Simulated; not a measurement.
**The (101) surface of alpha gallium in its 1x1 cell, outermost plane spacing 0.53 Å in the ideal cut**

Method: PBE (plane waves to 420 eV, PAW).

Slab: 28 atoms, 10.3 Å thick at the start (thin: gaps and levels are the slab's own); k 6x5x1, smearing 0.1 eV, dipole-corrected; all atoms relaxed; symmetry of the start imposed; no spin, no spin-orbit, no U.

```yaml
surface energy (mean of both faces): 0.57 J/m²
surface_energy_before_relaxation: 0.69 J/m²
work_function_of_the_top_face: 4.16 eV
energy_released_by_relaxation: 0.76 eV
cost: around 40 core-minutes (rough)
```
